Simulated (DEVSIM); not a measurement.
Schottky contact on n-type In0.49Ga0.51P

Structure: Schottky contact on n-type In0.49Ga0.51P, at 350 K.

```
layer (left to right)       material  thickness (μm)  Nd (cm⁻³)   τn (s)   τp (s)
---------------------  -------------  --------------  ---------  -------  -------
1                      In0.49Ga0.51P            1.40     3.8e16  8.4e-10  8.4e-10
```

Left contact: Schottky, work function 5.31 eV, emission velocity 2e6 cm/s. Right contact: ohmic. Voltage is applied to the left contact. Recombination: SRH at mid-gap. Mobility is constant in doping.

The device is made up for the run: typed textbook-type constants, with dimensions and the other settings drawn at random. Values at 300 K; Nc and Nv go as T^1.5, mobilities as T to minus their exponent, the gap by Varshni's rule with the affinity fixed.

```
parameter         In0.49Ga0.51P
----------------  -------------
gap (eV)                   1.89
affinity (eV)                 4
permittivity               11.8
Nc (cm⁻³)                  9e17
Nv (cm⁻³)                1.3e19
μn (cm²/Vs)                1500
μp (cm²/Vs)                  80
T exponent of μn           1.66
T exponent of μp              2
Varshni α (eV/K)         0.0005
Varshni β (K)               250
```

DEVSIM, 1D drift-diffusion, Boltzmann statistics, complete ionisation; no tunnelling, impact ionisation, image-force lowering or self-heating. Metal contacts follow the ideal Schottky-Mott rule: no Fermi-level pinning, no interface dipoles.

| Property | Value |
|---|---|
| Potential step across the device at zero bias | 1.208 V |
| Largest field in the device at zero bias | 120000 V/cm |
| Dark forward voltage at 1 A/cm² | 0.925 V |
| Dark forward voltage at 100 A/cm² | 1.067 V |

Small-signal capacitance in reverse bias (quasi-static):

```tsv
V (V)	C (nF/cm²)
-0.2	48.0
-0.5	43.5
-1	38.2
-1.5	34.5
-2	31.6
-3	27.6
-4	24.8
-5	22.7
-6.5	20.4
-8	18.6
-10	16.9
```

Dark reverse current:

| V (V) | J (A/cm²) |
|---|---|
| -0.20 | -3.4e-11 |
| -0.50 | -7.2e-11 |
| -1.00 | -1.2e-10 |
| -1.50 | -1.7e-10 |
| -2.00 | -2.1e-10 |
| -3.00 | -2.9e-10 |
| -4.00 | -3.5e-10 |
| -5.00 | -4.1e-10 |
| -6.50 | -4.8e-10 |
| -8.00 | -5.5e-10 |
| -10.00 | -6.4e-10 |
